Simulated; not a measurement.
**A computed series for CdSiP2: response to strain**

Consider CdSiP$_{2}$ in the chalcopyrite structure (space group I-42d, No. 122).

```
CELL_PARAMETERS angstrom
     -2.82205     2.82205     5.24998
      2.82205    -2.82205     5.24998
      2.82205     2.82205    -5.24998
ATOMIC_POSITIONS crystal
  Cd 0.75000 0.25000 0.50000
  Cd 0.00000 0.00000 0.00000
  Si 0.25000 0.75000 0.50000
  Si 0.50000 0.50000 0.00000
  P  0.16768 0.12500 0.54268
  P  0.58232 0.62500 0.45732
  P  0.37500 0.83232 0.95732
  P  0.87500 0.41768 0.04268
```

Cartesian axes are those of the cell as printed.

Strains are applied to the cell and any free atomic positions relax; under biaxial strain the out-of-plane vector relaxes too; under stress the whole cell relaxes.

Calculations: unnamed code, PBEsol, PAW, cutoff 420 eV, scalar-relativistic without spin-orbit coupling.

Notes on the quantities. energy relative to the base: free energy F; pressure: mean of the normal stresses, compression positive.

```tsv
case	energy relative to the base	pressure	electron mass
base	0 meV/atom	0.00 GPa	0.72 mₑ along c, 0.27 mₑ across (at Γ)
biaxial strain +0.81 %, plane normal [001], relaxed out of plane	+0.9 meV/atom	-0.54 GPa	0.71 mₑ out of plane, 0.27 mₑ in plane (at Γ)
isotropic strain −2.31 %	+28 meV/atom	6.81 GPa	0.73 mₑ along c, 0.25 mₑ across (at Γ)
isotropic strain +1.80 %	+15 meV/atom	-3.92 GPa	0.72 mₑ along c, 0.28 mₑ across (at Γ)
uniaxial strain ε_xx = −1.40 %	(withheld)	(withheld)	(withheld)
uniaxial stress, 5 GPa compression along z	+64 meV/atom	–	0.59 mₑ along k, 0.22 mₑ across (off the special points)
tensor shear ε_xz = +2.04 %	+5.9 meV/atom	0.01 GPa	0.71 mₑ along z, 0.27 mₑ across (at Γ)
tensor shear ε_yz = −2.13 %	+6.4 meV/atom	0.01 GPa	0.71 mₑ along z, 0.27 mₑ across (at Γ)
```

Problem. What belongs in the blanks?

Solution. 
- uniaxial strain ε_xx = −1.40 %, energy relative to the base: +1.6 meV/atom
- uniaxial strain ε_xx = −1.40 %, pressure: 1.22 GPa
- uniaxial strain ε_xx = −1.40 %, electron mass: 0.72 mₑ along z, 0.26 mₑ across (at Γ)

The levels and masses belong to the bands next to the band gap. Effective masses come from finite differences of ±0.01 Å⁻¹. Along k means along the line from Γ to the band edge. Stability under load was not tested beyond the relaxation. k-point labels follow each cell's own Brillouin zone.
